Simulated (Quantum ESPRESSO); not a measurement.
Output of a Quantum ESPRESSO run (abridged):

```
     G-vector sticks info
     --------------------
     sticks:   dense  smooth     PW     G-vecs:    dense   smooth      PW
     Sum        3059    1531    475               111923    39533    6735

     bravais-lattice index     =            7
     lattice parameter (alat)  =      10.5254  a.u.
     unit-cell volume          =     828.2770 (a.u.)^3
     number of atoms/cell      =           10
     number of atomic types    =            3
     number of electrons       =        80.00
     number of Kohn-Sham states=           48
     kinetic-energy cutoff     =      50.0000  Ry
     charge density cutoff     =     400.0000  Ry
     scf convergence threshold =      1.0E-09
     mixing beta               =       0.7000
     number of iterations used =            8  plain     mixing
     Exchange-correlation= SLA  PW   PSX  PSC
                           (   1   4  10   8   0   0   0)

     crystal axes: (cart. coord. in units of alat)
               a(1) = (   0.500000  -0.500000   0.710322 )
               a(2) = (   0.500000   0.500000   0.710322 )
               a(3) = (  -0.500000  -0.500000   0.710322 )

     reciprocal axes: (cart. coord. in units 2 pi/alat)
               b(1) = (  1.000000 -1.000000  0.000000 )
               b(2) = (  0.000000  1.000000  0.703906 )
               b(3) = ( -1.000000  0.000000  0.703906 )

     ./sr_pbesol_v1.uspp.F.UPF
     Pseudo is Ultrasoft + core correction, Zval = 10.0
     Using radial grid of  883 points,  6 beta functions with:
     Q(r) pseudized with  6 coefficients,  rinner =    1.400   1.400   1.400
                                                       1.400   1.400

     ./ti_pbesol_v1.4.uspp.F.UPF
     Pseudo is Ultrasoft + core correction, Zval = 12.0
     Using radial grid of  851 points,  6 beta functions with:
     Q(r) pseudized with  6 coefficients,  rinner =    1.000   1.000   1.000
   [... lines left out ...]
         4        Ti     tau(   4) = (  0.0000000  0.5000000  0.5000000  )
         5        O      tau(   5) = ( -0.0419200  0.2709600  0.7709600  )
         6        O      tau(   6) = ( -0.9580800  0.7290400  0.2290400  )
         7        O      tau(   7) = ( -0.5000000  0.2290400  0.2709600  )
         8        O      tau(   8) = ( -0.5000000  0.7709600  0.7290400  )
         9        O      tau(   9) = (  0.0000000  0.7500000  0.7500000  )
        10        O      tau(  10) = (  0.0000000  0.2500000  0.2500000  )

     number of k points=    13  Gaussian smearing, width (Ry)=  0.0015
                       cart. coord. in units 2pi/alat
        k(    1) = (   0.0000000   0.0000000   0.0000000), wk =   0.0312500
        k(    2) = (  -0.2500000   0.0000000   0.1759766), wk =   0.2500000
        k(    3) = (   0.5000000   0.0000000  -0.3519532), wk =   0.1250000
   [... 10 lines left out ...]

     Dense  grid:   111923 G-vectors     FFT dimensions: (  72,  72,  72)

     Smooth grid:    39533 G-vectors     FFT dimensions: (  48,  48,  48)

     Initial potential from superposition of free atoms

     starting charge      77.9384, renormalised to      80.0000

     negative rho (up, down):  1.322E-01 0.000E+00
     Self-consistent Calculation

     iteration #  1     ecut=    50.00 Ry     beta= 0.70
     Davidson diagonalization with overlap

---- Real-time Memory Report at c_bands before calling an iterative solver
           412 MiB given to the printing process from OS
           135 MiB allocation reported by mallinfo(arena+hblkhd)
------------------
     ethr =  1.00E-02,  avg # of iterations =  2.0

     negative rho (up, down):  1.305E-01 0.000E+00

     total energy              =    -572.39696898 Ry
     estimated scf accuracy    <       1.73860505 Ry

     iteration #  2     ecut=    50.00 Ry     beta= 0.70
     Davidson diagonalization with overlap

---- Real-time Memory Report at c_bands before calling an iterative solver
           476 MiB given to the printing process from OS
           175 MiB allocation reported by mallinfo(arena+hblkhd)
------------------
     ethr =  2.17E-03,  avg # of iterations =  4.9

     negative rho (up, down):  1.290E-01 0.000E+00

     total energy              =    -569.98298633 Ry
   [... lines left out ...]
     estimated scf accuracy    <       0.55923779 Ry

   [... 7 blocks of this kind left out ...]

     iteration # 11     ecut=    50.00 Ry     beta= 0.70
     Davidson diagonalization with overlap

---- Real-time Memory Report at c_bands before calling an iterative solver
           500 MiB given to the printing process from OS
           185 MiB allocation reported by mallinfo(arena+hblkhd)
------------------
     ethr =  3.27E-10,  avg # of iterations =  2.2

     negative rho (up, down):  1.335E-01 0.000E+00

     total energy              =    -573.28209936 Ry
     estimated scf accuracy    <          7.3E-09 Ry

     iteration # 12     ecut=    50.00 Ry     beta= 0.70
     Davidson diagonalization with overlap

---- Real-time Memory Report at c_bands before calling an iterative solver
           501 MiB given to the printing process from OS
           185 MiB allocation reported by mallinfo(arena+hblkhd)
------------------
     ethr =  9.15E-12,  avg # of iterations =  4.0

     negative rho (up, down):  1.335E-01 0.000E+00
     End of self-consistent calculation

          k = 0.0000 0.0000 0.0000 (  4957 PWs)   bands (ev):

   -46.8237 -46.8209 -23.2327 -23.2318 -23.2318 -23.1796 -23.1765 -23.1765
   -23.1167 -23.0611  -7.7165  -6.8464  -6.7441  -6.4599  -6.4599  -6.4379
    -5.3958  -5.3958  -5.2530  -5.1359  -5.1039  -5.1039   4.8736   5.4137
     5.4291   5.8176   5.8360   5.8360   6.6604   6.6756   6.6756   8.3113
     8.3476   8.3476   9.0962   9.1003   9.1003   9.3131   9.4127   9.4127
    11.2706  11.2706  11.2829  13.4047  13.6201  13.7288  13.7288  13.9516

     occupation numbers
     1.0000   1.0000   1.0000   1.0000   1.0000   1.0000   1.0000   1.0000
     1.0000   1.0000   1.0000   1.0000   1.0000   1.0000   1.0000   1.0000
     1.0000   1.0000   1.0000   1.0000   1.0000   1.0000   1.0000   1.0000
     1.0000   1.0000   1.0000   1.0000   1.0000   1.0000   1.0000   1.0000
     1.0000   1.0000   1.0000   1.0000   1.0000   1.0000   1.0000   1.0000
     0.0000   0.0000   0.0000   0.0000   0.0000   0.0000   0.0000   0.0000

          k =-0.2500 0.0000 0.1760 (  4930 PWs)   bands (ev):

   -46.8233 -46.8213 -23.2284 -23.2246 -23.2244 -23.2167 -23.1865 -23.1847
   -23.0758 -23.0649  -7.6920  -6.9189  -6.8139  -6.7658  -6.5692  -6.5586
    -5.2632  -5.2031  -5.0580  -5.0526  -4.9742  -4.9300   5.1988   5.6536
     5.6659   5.7615   5.9857   5.9955   6.2077   6.5761   6.5871   7.6177
     7.6293   8.1791   8.4806   8.6869   8.7354   9.0539   9.0732   9.2287
    11.7709  11.8477  11.8650  13.3991  13.4280  13.4440  14.2933  14.3371

     occupation numbers
     1.0000   1.0000   1.0000   1.0000   1.0000   1.0000   1.0000   1.0000
     1.0000   1.0000   1.0000   1.0000   1.0000   1.0000   1.0000   1.0000
     1.0000   1.0000   1.0000   1.0000   1.0000   1.0000   1.0000   1.0000
     1.0000   1.0000   1.0000   1.0000   1.0000   1.0000   1.0000   1.0000
     1.0000   1.0000   1.0000   1.0000   1.0000   1.0000   1.0000   1.0000
     0.0000   0.0000   0.0000   0.0000   0.0000   0.0000   0.0000   0.0000

   [... 11 blocks of this kind left out ...]

     the Fermi energy is     9.9623 ev

!    total energy              =    -573.28209936 Ry
   [... lines left out ...]
     ewald contribution        =    -421.22561011 Ry

     convergence has been achieved in  12 iterations

     negative rho (up, down):  1.335E-01 0.000E+00

     Forces acting on atoms (cartesian axes, Ry/au):

     atom    1 type  1   force =     0.00000000    0.00000000    0.00000000
     atom    2 type  1   force =     0.00000000    0.00000000    0.00000000
     atom    3 type  2   force =     0.00000000    0.00000000   -0.00000000
     atom    4 type  2   force =     0.00000000    0.00000000   -0.00000000
     atom    5 type  3   force =     0.00014756   -0.00014756   -0.00000000
     atom    6 type  3   force =    -0.00014756    0.00014756   -0.00000000
     atom    7 type  3   force =     0.00014756    0.00014756    0.00000000
     atom    8 type  3   force =    -0.00014756   -0.00014756    0.00000000
     atom    9 type  3   force =     0.00000000    0.00000000   -0.00000000
     atom   10 type  3   force =     0.00000000    0.00000000   -0.00000000

     Total force =     0.000417     Total SCF correction =     0.000001

     negative rho (up, down):  1.335E-01 0.000E+00
          total   stress  (Ry/bohr**3)                   (kbar)     P=      -71.52
  -0.00048360   0.00000000   0.00000000          -71.14        0.00        0.00
  -0.00000000  -0.00048360  -0.00000000           -0.00      -71.14       -0.00
   0.00000000  -0.00000000  -0.00049127            0.00       -0.00      -72.27

   JOB DONE.
```

Problem. Reconstruct the input of this run.

Solution. Other spellings and defaults could give the same log, and not every line can be read from it. The input that was run (DFT, PBEsol, plane waves, GBRV 1.5 ultrasoft (PBESOL) pseudopotentials):

```fortran
&control
  calculation = 'scf',
  prefix = 'pwscf',
  outdir = './tmp/',
  pseudo_dir = './',
  verbosity = 'high',
  tprnfor = .true.,
  tstress = .true.,
/
&system
  ibrav = 7,
  celldm(1) = 10.52543814,
  celldm(3) = 1.4206432450,
  nat = 10,
  ntyp = 3,
  ecutwfc = 50,
  ecutrho = 400,
  occupations = 'smearing',
  smearing = 'gauss',
  degauss = 0.00147,
/
&electrons
  conv_thr = 1.0d-9,
/
ATOMIC_SPECIES
Sr    87.6200  sr_pbesol_v1.uspp.F.UPF
Ti    47.8670  ti_pbesol_v1.4.uspp.F.UPF
O     15.9990  o_pbesol_v1.2.uspp.F.UPF
ATOMIC_POSITIONS alat
Sr   -0.50000000    0.00000000    0.35516081
Sr    0.00000000    0.50000000    0.35516081
Ti    0.00000000    0.00000000    0.00000000
Ti    0.00000000    0.00000000    0.71032162
O    -0.27096000   -0.22904000    0.71032162
O    -0.22904000    0.72904000    0.00000000
O    -0.27096000    0.22904000    0.00000000
O    -0.22904000    0.27096000    0.71032162
O     0.00000000    0.00000000    1.06548243
O     0.00000000    0.00000000    0.35516081
K_POINTS automatic
4 4 4  0 0 0
```

The starting cell comes from a database of computed structures (which also holds hypothetical and non-ambient phases and stackings), without a prior relaxation at this level. Its lattice was rescaled by a random factor within 2.5 % of one. With a pressure of about -7 GPa the cell is away from its equilibrium volume at this level.
